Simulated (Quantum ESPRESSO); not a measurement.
## Worked example: self-consistent single point of ZrAs (P6_3/mmc, 8 atoms in the cell) in Quantum ESPRESSO

Computed with PBEsol, SSSP 1.1.2 efficiency (PBE) pseudopotentials (plane waves; Quantum ESPRESSO).

Input:

```fortran
&control
    calculation = 'scf'
    prefix = 'scf'
    outdir = './tmp'
    pseudo_dir = './'
    tprnfor = .true.
    tstress = .true.
/
&system
    ibrav = 4
    celldm(1) = 7.313332974
    celldm(3) = 3.36442626703
    nat = 8
    ntyp = 2
    ecutwfc = 40
    ecutrho = 320
    occupations = 'smearing'
    smearing = 'gaussian'
    degauss = 0.0073499
    input_dft = 'pbesol'
/
&electrons
    conv_thr = 1.0d-10
/
ATOMIC_SPECIES
Zr    91.2240  Zr_pbe_v1.uspp.F.UPF
As    74.9216  As.pbe-n-rrkjus_psl.0.2.UPF
ATOMIC_POSITIONS angstrom
Zr    0.000000000    2.234373916    1.517408487
Zr    1.935024573    1.117186958   11.503086513
Zr    1.935024573    1.117186958    8.027655987
Zr    0.000000000    2.234373916    4.992839013
As    0.000000000    0.000000000    0.000000000
As    0.000000000    0.000000000    6.510247500
As    0.000000000    2.234373916    9.765371250
As    1.935024573    1.117186958    3.255123750
K_POINTS automatic
5 5 2  0 0 0
```

Output, abridged:

```
     G-vector sticks info
     --------------------
     sticks:   dense  smooth     PW     G-vecs:    dense   smooth      PW
     Sum        1177     583    163               110121    38961    6107

     bravais-lattice index     =            4
     lattice parameter (alat)  =       7.3133  a.u.
     unit-cell volume          =    1139.6925 (a.u.)^3
     number of atoms/cell      =            8
     number of atomic types    =            2
     number of electrons       =        68.00
     number of Kohn-Sham states=           41
     kinetic-energy cutoff     =      40.0000  Ry
     charge density cutoff     =     320.0000  Ry
     scf convergence threshold =      1.0E-10
     mixing beta               =       0.7000
     number of iterations used =            8  plain     mixing
     Exchange-correlation= PBESOL
                           (   1   4  10   8   0   0   0)

     crystal axes: (cart. coord. in units of alat)
               a(1) = (   1.000000   0.000000   0.000000 )
               a(2) = (  -0.500000   0.866025   0.000000 )
               a(3) = (   0.000000   0.000000   3.364426 )

     reciprocal axes: (cart. coord. in units 2 pi/alat)
               b(1) = (  1.000000  0.577350 -0.000000 )
               b(2) = (  0.000000  1.154701  0.000000 )
               b(3) = (  0.000000 -0.000000  0.297227 )

     ./Zr_pbe_v1.uspp.F.UPF
     Pseudo is Ultrasoft + core correction, Zval = 12.0
     Using radial grid of  887 points,  6 beta functions with:
     Q(r) pseudized with  6 coefficients,  rinner =    1.200   1.200   1.200
                                                       1.200   1.200

     ./As.pbe-n-rrkjus_psl.0.2.UPF
     Pseudo is Ultrasoft + core correction, Zval =  5.0
     Using radial grid of 1209 points,  4 beta functions with:
     Q(r) pseudized with 0 coefficients

     atomic species   valence    mass     pseudopotential
     Zr               12.00    91.22400     Zr( 1.00)
     As                5.00    74.92160     As( 1.00)

     24 Sym. Ops., with inversion, found (12 have fractional translation)

   Cartesian axes

     site n.     atom                  positions (alat units)
         1        Zr     tau(   1) = (   0.0000000   0.5773503   0.3920902  )
         2        Zr     tau(   2) = (   0.5000000   0.2886751   2.9723360  )
         3        Zr     tau(   3) = (   0.5000000   0.2886751   2.0743034  )
         4        Zr     tau(   4) = (   0.0000000   0.5773503   1.2901229  )
         5        As     tau(   5) = (   0.0000000   0.0000000   0.0000000  )
         6        As     tau(   6) = (   0.0000000   0.0000000   1.6822131  )
         7        As     tau(   7) = (   0.0000000   0.5773503   2.5233197  )
         8        As     tau(   8) = (   0.5000000   0.2886751   0.8411066  )

     number of k points=    10  Gaussian smearing, width (Ry)=  0.0073
                       cart. coord. in units 2pi/alat
        k(    1) = (   0.0000000   0.0000000   0.0000000), wk =   0.0400000
        k(    2) = (   0.0000000   0.0000000  -0.1486137), wk =   0.0400000
        k(    3) = (   0.0000000   0.2309401   0.0000000), wk =   0.2400000
   [... 7 lines left out ...]

     Dense  grid:   110121 G-vectors     FFT dimensions: (  45,  45, 144)

     Smooth grid:    38961 G-vectors     FFT dimensions: (  30,  30, 100)

     Initial potential from superposition of free atoms

     starting charge      67.9905, renormalised to      68.0000

     negative rho (up, down):  2.455E-01 0.000E+00

     Self-consistent Calculation

     iteration #  1     ecut=    40.00 Ry     beta= 0.70
     Davidson diagonalization with overlap
     ethr =  1.00E-02,  avg # of iterations =  2.0

     Threshold (ethr) on eigenvalues was too large:
     Diagonalizing with lowered threshold

     Davidson diagonalization with overlap
     ethr =  3.26E-04,  avg # of iterations =  2.0

     negative rho (up, down):  2.462E-01 0.000E+00

     total energy              =    -469.06499979 Ry
     estimated scf accuracy    <       0.23178784 Ry

     iteration #  2     ecut=    40.00 Ry     beta= 0.70
     Davidson diagonalization with overlap
     ethr =  3.41E-04,  avg # of iterations =  3.4

     negative rho (up, down):  2.472E-01 0.000E+00

     total energy              =    -469.11980604 Ry
     estimated scf accuracy    <       0.17616754 Ry

     iteration #  3     ecut=    40.00 Ry     beta= 0.70
     Davidson diagonalization with overlap
     ethr =  2.59E-04,  avg # of iterations =  2.8

     negative rho (up, down):  2.470E-01 0.000E+00

     total energy              =    -469.15452999 Ry
     estimated scf accuracy    <       0.00132926 Ry

   [... 6 blocks of this kind left out ...]

     iteration # 10     ecut=    40.00 Ry     beta= 0.70
     Davidson diagonalization with overlap
     ethr =  5.49E-11,  avg # of iterations =  2.3

     negative rho (up, down):  2.474E-01 0.000E+00

     total energy              =    -469.15621519 Ry
     estimated scf accuracy    <       0.00000002 Ry

     iteration # 11     ecut=    40.00 Ry     beta= 0.70
     Davidson diagonalization with overlap
     ethr =  2.26E-11,  avg # of iterations =  3.4

     negative rho (up, down):  2.474E-01 0.000E+00

     End of self-consistent calculation

          k = 0.0000 0.0000 0.0000 (  4915 PWs)   bands (ev):

   -37.5688 -37.5597 -37.5583 -37.5492 -15.7830 -15.6512 -15.6475 -15.6167
   -15.6167 -15.6031 -15.6031 -15.6030 -15.6030 -15.5894 -15.5894 -15.5116
    -0.5788  -0.0707   0.4365   1.2198   5.9664   7.5914   8.4016   8.4624
     8.4624   8.9656   8.9656   9.8625   9.8625  10.8249  11.5301  11.5726
    11.5726  11.6934  11.6934  11.9075  11.9075  12.5220  12.5220  12.5919
    12.7572

          k = 0.0000 0.0000-0.1486 (  4886 PWs)   bands (ev):

   -37.5659 -37.5659 -37.5521 -37.5521 -15.7442 -15.7442 -15.6127 -15.6127
   -15.6127 -15.6127 -15.5934 -15.5934 -15.5934 -15.5934 -15.5524 -15.5524
    -0.3980  -0.3980   0.8926   0.8926   6.5436   6.5436   8.6473   8.6473
     8.6473   8.6473   9.7196   9.7196  10.5755  10.5755  10.5755  10.5755
    11.7539  11.7539  11.7539  11.7539  11.9909  11.9909  13.2183  13.2183
    13.2183

   [... 8 blocks of this kind left out ...]

     the Fermi energy is    11.7060 ev

!    total energy              =    -469.15621519 Ry
     estimated scf accuracy    <          1.4E-12 Ry
     smearing contrib. (-TS)   =      -0.00092709 Ry
     internal energy E=F+TS    =    -469.15528811 Ry

     The total energy is F=E-TS. E is the sum of the following terms:
     one-electron contribution =     -87.29347860 Ry
     hartree contribution      =      69.98129400 Ry
     xc contribution           =    -107.21900305 Ry
     ewald contribution        =    -344.62410045 Ry

     convergence has been achieved in  11 iterations

     negative rho (up, down):  2.474E-01 0.000E+00

     Forces acting on atoms (cartesian axes, Ry/au):

     atom    1 type  1   force =     0.00000000    0.00000000   -0.00728000
     atom    2 type  1   force =     0.00000000   -0.00000000    0.00728000
     atom    3 type  1   force =     0.00000000    0.00000000   -0.00728000
     atom    4 type  1   force =     0.00000000   -0.00000000    0.00728000
     atom    5 type  2   force =     0.00000000    0.00000000    0.00000000
     atom    6 type  2   force =     0.00000000    0.00000000   -0.00000000
     atom    7 type  2   force =     0.00000000    0.00000000    0.00000000
     atom    8 type  2   force =     0.00000000    0.00000000    0.00000000

     Total force =     0.014560     Total SCF correction =     0.000004

     negative rho (up, down):  2.474E-01 0.000E+00
          total   stress  (Ry/bohr**3)                   (kbar)     P=      -65.20
  -0.00045458  -0.00000000   0.00000000          -66.87       -0.00        0.00
  -0.00000000  -0.00045458  -0.00000000           -0.00      -66.87       -0.00
   0.00000000   0.00000000  -0.00042057            0.00        0.00      -61.87

   JOB DONE.
```

The run converged in 11 iterations.

The starting cell comes from a database of computed structures (which also holds hypothetical and non-ambient phases and stackings), without a prior relaxation at this level. Its lattice was rescaled by a random factor within 2.5 % of one. With a pressure of about -7 GPa the cell is away from its equilibrium volume at this level.

Cost on one core of a shared machine: roughly 2 min.
